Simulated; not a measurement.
Subject: the formation energy of CdSe (wurtzite, P6₃mc) from the elements. Reaction: Se (P3₁21) + Cd (hcp) → CdSe (wurtzite). A negative value means that the right-hand side lies lower. The value is per atom of the solid.

CdSe (wurtzite, P6₃mc), 4 atoms in the cell, strained: lattice held at the given values, k-point mesh 8×8×4 on the run's own vectors.
```
CdSe
1.0
    4.34609     0.00000     0.00000
   -2.17304     3.76382     0.00000
    0.00000     0.00000     7.08984
Cd Se
2 2
Direct
  0.66667   0.33333   0.49995
  0.33333   0.66667   0.99995
  0.66667   0.33333   0.87591
  0.33333   0.66667   0.37591
```

Se (P3₁21), 3 atoms in the cell, k-point mesh 12×12×8 on the run's own vectors. Conventional cell: a = 4.066 Å, b = 4.066 Å, c = 5.130 Å, α = 90.00°, β = 90.00°, γ = 120.00°.

Cd (hcp, P6₃/mmc), 2 atoms in the cell, k-point mesh 24×24×10 on the run's own vectors. Conventional cell: a = b = 2.9835 Å, c = 5.5385 Å, α = β = 90.00°, γ = 120.00°.

Computed with an electronic-structure code (plane waves, PAW), its PAW set soft_1, cutoff 420 eV. The structures are at rest with PBE+D3(BJ), within the held lattices; other levels are single points on them. HSE06 runs on coarser k-point meshes, mended by the PBE difference between the two meshes. Some cells are metallic or hold partly filled levels, where a hybrid on a coarse mesh is less sure. Neutral cells; Fermi-Dirac smearing of at most 0.10 eV in the solids, energies taken to zero width. The lattices are those relaxed with PBE+D3(BJ) or held as stated, so at other levels the solids can be strained, which adds to the spread. A dispersion term (D3(BJ), or D4 for r2SCAN) was computed beside these levels and is taken off wherever the name lacks it. Static lattices, no vibrational contributions.

Q: Estimate the value that PBE returns for this input.

A: -0.65 eV/atom, for Se (P3₁21) + Cd (hcp) → CdSe (wurtzite).

Q: List the value at the remaining levels and say how far they part.

A: 
| Level | value (eV/atom) | less PBE |
|---|---|---|
| HSE06 | -0.80 | -0.15 |

The levels shown span 0.15 eV/atom, from HSE06 (-0.80) to PBE (-0.65).

The program is a code for electronic structure.
